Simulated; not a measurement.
Consider this model of amorphous Si22Ti2O48. The frame is taken from the quench, at a set temperature of 300 K (mean kinetic temperature of the stretch 330 K), run with the CHGNet potential and a short-range wall. O atoms were pushed apart under 1.9 Å during the dynamics, to hinder bonds among them. The volume is set by the preparation, not predicted. It is a model cell: composition and starting density were chosen by hand, and all elements were melted together. The stretch lasted under a few ps.

```
TiO24Si11
1.0
   10.10399     0.00000     0.00000
    0.00000    10.10399     0.00000
    0.00000     0.00000    10.10399
Si Ti O
22 2 48
Direct
  0.58109   0.83158   0.40965
  0.04925   0.80522   0.44750
  0.92052   0.89836   0.19782
  0.71463   0.98360   0.61770
  0.46201   0.60294   0.57930
  0.63379   0.30727   0.28818
  0.25692   0.66521   0.79224
  0.92915   0.52869   0.37585
  0.11897   0.32389   0.47004
  0.18683   0.02825   0.10433
  0.75060   0.49871   0.61684
  0.13082   0.26848   0.69994
  0.57845   0.96373   0.86823
  0.04394   0.87363   0.74843
  0.75101   0.11643   0.07531
  0.96677   0.60494   0.82854
  0.74966   0.20772   0.54928
  0.37913   0.78816   0.02197
  0.85008   0.61428   0.08772
  0.40201   0.33517   0.45426
  0.38335   0.13644   0.67714
  0.01023   0.14235   0.91150
  0.31385   0.98813   0.38765
  0.57409   0.62520   0.19121
  0.25886   0.18882   0.76214
  0.03189   0.64197   0.43173
  0.09053   0.19045   0.55574
  0.84201   0.09242   0.61789
  0.02043   0.27286   0.81820
  0.31193   0.66536   0.94335
  0.50760   0.84220   0.94212
  0.74464   0.26078   0.39989
  0.93802   0.54546   0.97336
  0.19989   0.81588   0.75539
  0.14069   0.15076   0.01475
  0.02204   0.01049   0.82359
  0.65548   0.72311   0.30463
  0.63879   0.05576   0.97766
  0.88356   0.53005   0.22268
  0.60914   0.46405   0.25679
  0.86060   0.55534   0.71482
  0.43579   0.27329   0.59671
  0.61526   0.10637   0.56532
  0.99913   0.38520   0.39189
  0.49416   0.26011   0.34086
  0.70042   0.87287   0.50583
  0.26056   0.07241   0.23765
  0.46492   0.04744   0.78635
  0.87362   0.17241   0.98901
  0.48189   0.93712   0.33851
  0.33169   0.04974   0.55195
  0.79953   0.53667   0.46685
  0.69220   0.61911   0.05854
  0.00256   0.85181   0.59459
  0.47499   0.74986   0.50690
  0.79662   0.99985   0.18156
  0.15636   0.40588   0.60973
  0.68224   0.24322   0.14839
  0.68897   0.91264   0.76144
  0.74699   0.33723   0.63838
  0.89284   0.75369   0.14317
  0.28078   0.91268   0.04162
  0.25149   0.31877   0.39070
  0.96324   0.76755   0.83167
  0.04146   0.95989   0.10771
  0.96059   0.89698   0.35228
  0.60779   0.56542   0.63989
  0.41898   0.71563   0.15675
  0.43899   0.49440   0.45780
  0.36771   0.60614   0.69954
  0.20047   0.85539   0.41811
  0.11628   0.57110   0.79100
```

Level of theory: PBE, scalar-relativistic without spin-orbit coupling (plane waves to 420 eV, PAW). Sampling: the zone centre alone; Fermi-Dirac width 0.02 eV; no spin polarisation.

**Question.** What static pressure (without the ions' kinetic part) does the frame have on this sampling and cutoff?

**Answer.** 4.25 GPa

**Question.** Predict the force on each atom.

**Answer.** 
```tsv
atom	Fx	Fy	Fz
Si1	-1.16	-2.00	-0.35
Si2	0.43	-0.37	0.63
Si3	0.79	1.11	-0.81
Si4	-0.18	1.01	0.41
Si5	3.22	0.28	-3.18
Si6	1.49	0.55	-0.98
Si7	-3.93	0.55	1.07
Si8	-0.18	0.29	-0.62
Si9	-0.38	0.59	1.92
Si10	0.00	-0.98	-0.48
Si11	0.18	0.02	-0.49
Si12	0.22	0.09	-0.71
Si13	-1.56	-0.05	-1.03
Si14	1.93	-1.50	-0.44
Si15	-0.42	0.01	0.67
Si16	-0.48	0.58	-1.62
Si17	-1.80	-0.28	0.12
Si18	-0.46	0.58	-0.06
Si19	-0.15	-1.51	1.61
Si20	0.18	0.48	-1.35
Si21	1.20	-0.15	-0.55
Si22	1.12	0.75	1.77
Ti23	0.75	-0.75	-0.11
Ti24	-0.65	-1.34	-0.92
O25	-1.00	0.90	0.20
O26	0.23	1.28	-0.59
O27	-0.78	-0.95	0.44
O28	0.28	-1.00	-0.41
O29	0.63	0.41	-1.32
O30	-0.25	-0.10	-0.88
O31	0.27	-0.53	-0.33
O32	0.30	0.14	-1.21
O33	-0.62	0.22	0.17
O34	0.53	-0.02	-0.11
O35	-0.22	1.02	-1.34
O36	-0.10	0.19	-0.57
O37	-0.07	2.78	2.23
O38	0.95	1.01	1.04
O39	0.22	-0.53	0.07
O40	0.08	-1.05	0.22
O41	0.97	0.41	1.54
O42	-0.44	-0.08	1.30
O43	0.65	-0.36	0.53
O44	-0.30	-0.07	-0.53
O45	-1.95	-0.45	1.04
O46	0.95	-0.08	-0.30
O47	-0.47	0.58	0.62
O48	0.03	0.61	-0.53
O49	-0.11	-0.56	0.04
O50	0.80	-0.11	0.13
O51	0.08	-0.06	0.29
O52	-0.73	-0.26	0.77
O53	0.32	0.07	-1.14
O54	-0.18	0.44	0.14
O55	0.03	-0.78	0.18
O56	-0.51	0.57	-0.45
O57	-0.08	-0.26	0.86
O58	0.12	-0.67	0.04
O59	0.20	0.40	-0.46
O60	0.05	1.11	0.80
O61	0.50	1.66	-0.52
O62	0.04	0.21	-0.23
O63	2.42	-0.22	-1.16
O64	-1.73	-1.04	1.16
O65	-1.07	-1.18	1.39
O66	-0.74	-0.19	-0.45
O67	0.01	-0.12	0.35
O68	0.43	-0.43	0.88
O69	-0.88	0.02	0.95
O70	-1.27	-0.23	0.82
O71	-0.21	-0.95	-0.16
O72	2.49	0.31	-0.01
```
(forces in eV/Å)
